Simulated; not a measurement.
Start of a relaxation of Ga(N,P) alloy cell Ga16N15P (wurtzite start), prepared with a machine-learned potential:

```
CELL_PARAMETERS angstrom
      6.52446     0.00000     0.00000
     -3.26223     5.65035     0.00000
      0.00000     0.00000    10.62093
ATOMIC_POSITIONS crystal
  Ga 0.16667 0.33333 0.97128
  Ga 0.16667 0.33333 0.50045
  Ga 0.16765 0.83382 0.99581
  Ga 0.16049 0.83025 0.50573
  Ga 0.66618 0.33235 0.99581
  Ga 0.66975 0.33951 0.50573
  Ga 0.66618 0.83382 0.99581
  Ga 0.66975 0.83025 0.50573
  Ga 0.35163 0.14837 0.26286
  Ga 0.33439 0.16561 0.74450
  Ga 0.35163 0.70326 0.26286
  Ga 0.33439 0.66877 0.74450
  Ga 0.79674 0.14837 0.26286
  Ga 0.83123 0.16561 0.74450
  Ga 0.83333 0.66667 0.25030
  Ga 0.83333 0.66667 0.75144
  P  0.16667 0.33333 0.18625
  N  0.16667 0.33333 0.68735
  N  0.16700 0.83350 0.18727
  N  0.16354 0.83177 0.68911
  N  0.66650 0.33300 0.18727
  N  0.66823 0.33646 0.68911
  N  0.66650 0.83350 0.18727
  N  0.66823 0.83177 0.68911
  N  0.33724 0.16276 0.44803
  N  0.33669 0.16331 0.92831
  N  0.33724 0.67448 0.44803
  N  0.33669 0.67339 0.92831
  N  0.82552 0.16276 0.44803
  N  0.82661 0.16331 0.92831
  N  0.83333 0.66667 0.43862
  N  0.83333 0.66667 0.93743
```

Calculation: PBE (plane waves to 420 eV, PAW). Spin–orbit coupling is left out. Its k-point mesh 4×4×2, Fermi–Dirac width 0.01 eV.

Held fixed: nothing of the cell; free forces relaxed under 0.03 eV/Å.

Q: What does it relax into, and how much energy is released?

A: The energy falls by 0.178 eV, and the end has space group P3m1, which the start had and the run cannot lower.

```
CELL_PARAMETERS angstrom
      6.52252     0.00000     0.00000
     -3.26126     5.64867     0.00000
      0.00000     0.00000    10.63772
ATOMIC_POSITIONS crystal
  Ga 0.16667 0.33333 0.97234
  Ga 0.16667 0.33333 0.49899
  Ga 0.16905 0.83452 0.99980
  Ga 0.16325 0.83163 0.50366
  Ga 0.66548 0.33095 0.99980
  Ga 0.66837 0.33675 0.50366
  Ga 0.66548 0.83452 0.99980
  Ga 0.66837 0.83163 0.50366
  Ga 0.34705 0.15295 0.25937
  Ga 0.33519 0.16481 0.74570
  Ga 0.34705 0.69410 0.25937
  Ga 0.33519 0.67038 0.74570
  Ga 0.80590 0.15295 0.25937
  Ga 0.82962 0.16481 0.74570
  Ga 0.83333 0.66667 0.24969
  Ga 0.83333 0.66667 0.75331
  P  0.16667 0.33333 0.18256
  N  0.16667 0.33333 0.68754
  N  0.16778 0.83389 0.18890
  N  0.16299 0.83150 0.68845
  N  0.66611 0.33222 0.18890
  N  0.66850 0.33701 0.68845
  N  0.66611 0.83389 0.18890
  N  0.66850 0.83150 0.68845
  N  0.33607 0.16393 0.44493
  N  0.33688 0.16312 0.93065
  N  0.33607 0.67215 0.44493
  N  0.33688 0.67376 0.93065
  N  0.82785 0.16393 0.44493
  N  0.82624 0.16312 0.93065
  N  0.83333 0.66667 0.43800
  N  0.83333 0.66667 0.94121
```
